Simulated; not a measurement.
The parent structure is Mg₂Si (space group Fm-3m, No. 225; a = 6.3379 Å). Axes: x, y, z lie along the cube axes.

Method: DFT with r2SCAN, PAW potentials and a 500 eV plane-wave cutoff, scalar-relativistic without spin-orbit coupling.

Strains are applied to the cell and any free atomic positions relax; under biaxial strain the out-of-plane vector relaxes too.

One change was made to it. Results:

The energy increases by 2.0 meV/atom; the pressure goes from zero to 1.36 GPa; the band gap shrinks by 0.03 eV (0.45 eV → 0.42 eV).

Task: Name the change that was made.
A. isotropic strain −0.74 %
B. biaxial strain −2.74 %, plane normal [111], relaxed out of plane
C. biaxial strain −4.44 %, plane normal [110], relaxed out of plane

Result: A, isotropic strain −0.74 %. For comparison, the band gap in the other runs: biaxial strain −4.44 %, plane normal [110], relaxed out of plane gives zero; biaxial strain −2.74 %, plane normal [111], relaxed out of plane gives 0.25 eV.

The mesh was chosen for an insulator and is coarse for the gapless case. Stability against distortions was not tested. All final runs are without spin polarisation. A zero or small gap of Mg2Si under biaxial strain −4.44 %, plane normal [110], relaxed out of plane and Mg2Si under biaxial strain −2.74 %, plane normal [111], relaxed out of plane can be the functional's error rather than a property of the material.
